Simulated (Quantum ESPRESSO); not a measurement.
**Convergence series on Y2Ir2O7 (Fd-3m, 22 atoms in the cell)**

```yaml
crystal:
  lattice:
    - [-5.09283, 0.00000, 5.09283]
    - [0.00000, 5.09283, 5.09283]
    - [-5.09283, 5.09283, 0.00000]
  atoms:
    - { symbol: Y, position: [0.12500, 0.62500, 0.62500] }
    - { symbol: Y, position: [0.62500, 0.62500, 0.12500] }
    - { symbol: Y, position: [0.62500, 0.12500, 0.62500] }
    - { symbol: Y, position: [0.62500, 0.62500, 0.62500] }
    - { symbol: Ir, position: [0.62500, 0.12500, 0.12500], spin: 1.0 }
    - { symbol: Ir, position: [0.12500, 0.12500, 0.62500], spin: 1.0 }
    - { symbol: Ir, position: [0.12500, 0.62500, 0.12500], spin: 1.0 }
    - { symbol: Ir, position: [0.12500, 0.12500, 0.12500], spin: 1.0 }
    - { symbol: O, position: [0.21293, 0.21293, 0.78707] }
    - { symbol: O, position: [0.46293, 0.46293, 0.03707] }
    - { symbol: O, position: [0.78707, 0.78707, 0.21293] }
    - { symbol: O, position: [0.03707, 0.03707, 0.46293] }
    - { symbol: O, position: [0.78707, 0.21293, 0.21293] }
    - { symbol: O, position: [0.03707, 0.46293, 0.46293] }
    - { symbol: O, position: [0.21293, 0.78707, 0.78707] }
    - { symbol: O, position: [0.46293, 0.03707, 0.03707] }
    - { symbol: O, position: [0.21293, 0.78707, 0.21293] }
    - { symbol: O, position: [0.46293, 0.03707, 0.46293] }
    - { symbol: O, position: [0.78707, 0.21293, 0.78707] }
    - { symbol: O, position: [0.03707, 0.46293, 0.03707] }
    - { symbol: O, position: [0.75000, 0.75000, 0.75000] }
    - { symbol: O, position: [0.50000, 0.50000, 0.50000] }
```
(The spins are starting values, not results.)

Method of the run: PBEsol, GBRV 1.5 ultrasoft (PBESOL) pseudopotentials (plane waves; Quantum ESPRESSO).

The starting cell comes from a database of computed structures (which also holds hypothetical and non-ambient phases and stackings), without a prior relaxation at this level. The Ir moments were started parallel (ferromagnetic) and collinear, without spin–orbit coupling, and the net moment fell well below its start. The all-in–all-out antiferromagnetic order known for this iridate, which needs non-collinear spins, was not tried, so this state need not be the lowest. In the base run, with a pressure of about -5 GPa the cell is away from its equilibrium volume at this level.

Held fixed: occupations = smearing; smearing = gauss; degauss = 0.0036749 Ry; nspin = 2; potentials = {Y: y_pbesol_v1.4.uspp.F.UPF, Ir: ir_pbesol_v1.2.uspp.F.UPF, O: o_pbesol_v1.2.uspp.F.UPF}; K_POINTS = automatic 3 3 3 1 1 1; conv_thr = 1e-10 Ry; mixing_beta = 0.5. Moved along with it: ecutrho.

ΔF is the free energy per atom less that of the last row (40 Ry).

| ecutwfc | ΔF (meV/atom) | pressure (GPa) | largest force (eV/Å) | size of the net moment (μB/atom) | iterations | ending |
|---|---|---|---|---|---|---|
| 16 Ry | 7168.9 | -307.05 | 0.667 | 0.09 | 15 | converged |
| 20 Ry | 2241.6 | -126.18 | 0.410 | 0.07 | 17 | converged |
| 24 Ry | – | – | – | – | 100 | not converged |
| 28 Ry | 184.1 | -19.07 | 0.171 | 0.07 | 16 | converged |
| 32 Ry | 48.4 | -9.14 | 0.180 | 0.07 | 16 | converged |
| 36 Ry | 10.0 | -5.86 | 0.178 | 0.07 | 16 | converged |
| 40 Ry | 0.00 | -4.80 | 0.185 | 0.07 | 16 | converged |

Size of the net moment within 0.01 μB/atom of the last row: from ecutwfc = 28 Ry on. The value it settles on is 0.07 μB/atom at this level of theory and with the other settings as held.

Largest force within 0.02 eV/Å of the last row: from ecutwfc = 28 Ry on. The value it settles on is 0.185 eV/Å at this level of theory and with the other settings as held.
